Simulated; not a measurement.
Levels about the gap of amorphous zirconia (Zr₄₀O₈₀) (120 atoms in a cell of 1537 Å³, 5.33 g/cm³; zone centre alone, so wide bands show as single levels with stretches between that a denser mesh fills), at the geometry that PBE relaxed, where it gives 0.1 GPa on a denser mesh. The participation number counts the atoms over which a state spreads; weights are charges in smoothed Voronoi cells. The levels come from a single point, so bond lengths are those of that geometry. Method of the levels: PBE, scalar-relativistic without spin-orbit coupling. Sampling: the zone centre alone; Fermi-Dirac width 0.02 eV; no spin polarisation. At PBE the levels at the filled edge of the gap are localised (band-tail or defect states), and the nearest spread-out levels lie 3.6 eV apart at the zone centre.

The cell was made by melting and quenching with the CHGNet potential and then relaxed with DFT. O atoms were pushed apart under 1.9 Å during the dynamics, to hinder bonds among them. The hot cell started wider than the set density and was brought back towards it in steps. It is the lowest in DFT energy of 4 quenches. It is a model cell: composition and starting density were chosen by hand, and all elements were melted together. No dispersion term was used. Its density started from a set value of 5.33 and ended at 5.33 g/cm³. Cooling (nominally 240 K/ps over its main leg) ran many orders faster than in experiment, which tends to leave more defects and strain. One small periodic cell is one sample of the glass; other quenches scatter about these values. The volume was held where the preparation left it and the shape relaxed, at a PBE pressure of 0.1 GPa.

| E - E(highest filled), eV | filling | participation number | largest on | weight O | weight Zr |
|---|---|---|---|---|---|
| -0.42 | filled | 29.1 | O, 3 neighbours | 0.94 | 0.06 |
| -0.40 | filled | 21.5 | O, 3 neighbours | 0.94 | 0.06 |
| -0.38 | filled | 30.5 | O, 3 neighbours | 0.94 | 0.06 |
| -0.36 | filled | 15.8 | O, 3 neighbours | 0.95 | 0.05 |
| -0.21 | filled | 5.8 | O, 4 neighbours | 0.94 | 0.06 |
| -0.16 | filled | 4.7 | O, 2 neighbours | 0.93 | 0.07 |
| 0.00 | filled | 4.7 | O, 2 neighbours | 0.94 | 0.06 |
| 3.24 | empty | 22.1 | Zr, 6 neighbours | 0.35 | 0.65 |
| 3.42 | empty | 27.8 | Zr, 7 neighbours | 0.34 | 0.66 |
| 3.44 | empty | 31.4 | Zr, 7 neighbours | 0.35 | 0.65 |
| 3.52 | empty | 45.8 | Zr, 4 neighbours | 0.34 | 0.66 |
| 3.57 | empty | 42.4 | Zr, 7 neighbours | 0.33 | 0.67 |
| 3.61 | empty | 40.0 | Zr, 6 neighbours | 0.34 | 0.66 |
| 3.62 | empty | 43.2 | Zr, 8 neighbours | 0.32 | 0.68 |

Most localised among these is the filled level at -0.16 eV, on a O atom, which has 2 neighbours (Zr 1.93 Å, Zr 2.05 Å).
